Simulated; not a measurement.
A computed series for Y: response to strain

Consider Y in the hcp (Mg type) structure (space group P6_3/mmc, No. 194; a = 3.652 Å, c = 5.703 Å; relaxed with 0.1 eV smearing). Axes: x lies along a and z along c of the hexagonal cell.

Strains are applied to the cell and any free atomic positions relax.

The values are results of plane-wave PAW DFT at the PBE level (unnamed code 420 eV), no SOC, not measurements.

Notes on the quantities. energy relative to the base: free energy F.

| variant | energy relative to the base | volume per atom |
|---|---|---|
| base | 0 meV/atom | 32.94 Å³ |
| tensor shear ε_xz = +2.00 % | +4.1 meV/atom | 32.93 Å³ |
| tensor shear ε_xz = +1.43 % | +2.1 meV/atom | 32.93 Å³ |
| tensor shear ε_xz = +0.57 % | +0.3 meV/atom | 32.94 Å³ |
| tensor shear ε_xz = +1.71 % | +3.0 meV/atom | 32.93 Å³ |
| tensor shear ε_xz = +0.29 % | +0.1 meV/atom | 32.94 Å³ |
| tensor shear ε_xz = +0.86 % | +0.8 meV/atom | 32.94 Å³ |
| tensor shear ε_xz = +1.14 % | +1.3 meV/atom | 32.94 Å³ |

Whether these cells are dynamically stable was not tested. The final runs are not spin-polarised.
